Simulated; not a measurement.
**A computed series for ZrSe2: response to strain**

Base system: ZrSe₂ in the CdI2 type structure (space group P-3m1, No. 164; a = 3.735 Å, c = 6.032 Å; layered, stacked along the Cartesian z axis). Axes: x lies along a and z along c of the hexagonal cell.

Strains are applied to the cell and any free atomic positions relax; under biaxial strain the out-of-plane vector relaxes too.

All numbers come from DFT with PBE-D3(BJ), PAW potentials and a 420 eV plane-wave cutoff, no spin-orbit coupling.

Notes on the quantities. pressure: mean of the normal stresses, compression positive.

| case | pressure | shortest interatomic distance | band gap |
|---|---|---|---|
| base | 0.0 GPa | 2.684 Å | zero |
| biaxial strain −3.62 %, plane normal [001], relaxed out of plane | 3.3 GPa | 2.661 Å | zero |
| biaxial strain −1.66 %, plane normal [001], relaxed out of plane | ___ | ___ | zero |
| biaxial strain −1.04 %, plane normal [001], relaxed out of plane | 0.9 GPa | 2.677 Å | zero |
| biaxial strain +0.28 %, plane normal [001], relaxed out of plane | -0.2 GPa | 2.686 Å | zero |
| isotropic strain −0.57 % | 0.7 GPa | 2.679 Å | zero |
| isotropic strain +5.53 % | -4.4 GPa | 2.734 Å | 0.63 eV |
| uniaxial strain ε_yy = +1.31 % | -0.6 GPa | 2.686 Å | zero |
| uniaxial strain ε_yy = +1.78 % | -0.8 GPa | 2.687 Å | zero |

What belongs in the blanks?


- biaxial strain −1.66 %, plane normal [001], relaxed out of plane, pressure: 1.5 GPa
- biaxial strain −1.66 %, plane normal [001], relaxed out of plane, shortest interatomic distance: 2.673 Å

Whether these cells are dynamically stable was not tested. All final runs are without spin polarisation. Gaps under 0.05 eV, about the width of the smearing, are given as zero. The zero or small gap of ZrSe2 can change with the level of theory.
